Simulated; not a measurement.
zinc blende ZnS, (110) cell, strained to MgS (held in plane at the PBE lattice of zinc blende MgS, not of its stable rock-salt phase): strain +4.68 and +4.68 % in plane, -2.74 % along the normal after relaxing.

```
CELL_PARAMETERS angstrom
      4.02922     0.00000     0.00000
      0.00000     5.69814     0.00000
      0.00000     0.00000     3.74356
ATOMIC_POSITIONS crystal
  Zn 0.00000 0.00451 0.00000
  S  0.50000 0.24549 0.00000
  Zn 0.50000 0.50451 0.50000
  S  0.00000 0.74549 0.50000
```

Methods: PBE (plane waves to 420 eV, PAW); r2SCAN (plane waves to 500 eV, PAW); PBE with spin-orbit coupling (plane waves to 420 eV, PAW); HSE06 (plane waves to 420 eV, PAW). Geometries and values that name no level are of the first. Values not marked SOC have no spin–orbit coupling; PBE gaps are too small against experiment. Its k-point mesh 8×6×8, Fermi–Dirac width 0.01 eV. HSE06 ran on meshes of its own (5×4×5); its edges and gaps are taken over the mesh and over extra points off it, mostly where PBE has its edges.

All levels ran on one geometry.

| level | mesh | gap (eV) | valence edge over the mean potential (eV) | conduction edge (eV) |
|---|---|---|---|---|
| PBE | 8×6×8 | 1.45 | 1.85 | 3.30 |
| r2SCAN | 8×6×8 | 1.97 | 1.58 | 3.55 |
| HSE06 | 5×4×5 | 2.62 | 1.15 | 3.76 |
| PBE+SOC | 8×6×8 | 1.45 | 1.85 | 3.30 |
